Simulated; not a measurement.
Antifluorite K₂O, treated with HSE06 (PAW).

Settings: plane-wave cutoff 460 eV, 8×8×8 k mesh, Fermi–Dirac smearing 0.01 eV, scalar-relativistic PAW data made under PBE.

Cell (measured lattice):

```cif
data_K8O4
_chemical_formula_sum 'K8 O4'
_space_group_name_H-M_alt 'Fm-3m'
_space_group_IT_number 225
_space_group_name_Hall '-F 4 2 3'
_cell_length_a 6.44010
_cell_length_b 6.44010
_cell_length_c 6.44010
_cell_angle_alpha 90.000
_cell_angle_beta 90.000
_cell_angle_gamma 90.000
loop_
_atom_site_label
_atom_site_type_symbol
_atom_site_symmetry_multiplicity
_atom_site_Wyckoff_symbol
_atom_site_fract_x
_atom_site_fract_y
_atom_site_fract_z
_atom_site_occupancy
K1 K 8 c 0.25000 0.25000 0.25000 1
O1 O 4 a 0.00000 0.00000 0.00000 1
```
(The calculation used a cell of 3 atoms; values per cell refer to that cell.)

Task: Give the computed band gap and smallest direct gap on the k points sampled.

Result: 
- band gap = 3.01 eV (on the SCF k mesh) (indirect)
- smallest direct gap on the k points sampled = 3.47 eV

Note: cell and atoms aren't relaxed at this level (pressure -0.6 GPa).

Computed values are for the static lattice.
